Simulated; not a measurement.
System: cubic perovskite LaAlO3 (cubic high-temperature phase). Method: PBE0 (plane waves, PAW).

Numerical settings: plane-wave cutoff 520 eV, 6×6×6 k mesh, scalar-relativistic PAW data made under PBE.

Computed at the level's own relaxed cell.

Hill averages of the elastic tensor: K = 213.3 GPa, G = 145.0 GPa. Volume 10.777 Å³/atom, mean atomic mass 42.777 u.

**Question.** Work out the density, the sound velocities of a polycrystal and the elastic Debye temperature at this level.

**Answer.** ρ = 1.66054 × 42.777/10.777 = 6.591 g/cm³. v_l = √[(K + 4G/3)/ρ] = 7.855 km/s and v_t = √(G/ρ) = 4.690 km/s. The mean follows from 3/v_m³ = 1/v_l³ + 2/v_t³: v_m = 5.191 km/s. Θ_D = (ħ/k_B) v_m (6π²/V)^(1/3) = 76.38 K Å s/km × 5.191 × 1.7646 Å⁻¹ = 700 K, counting all atoms of the cell.

Note: the relaxation could not lower the start's symmetry, so the cell can be a saddle point above a distorted one.
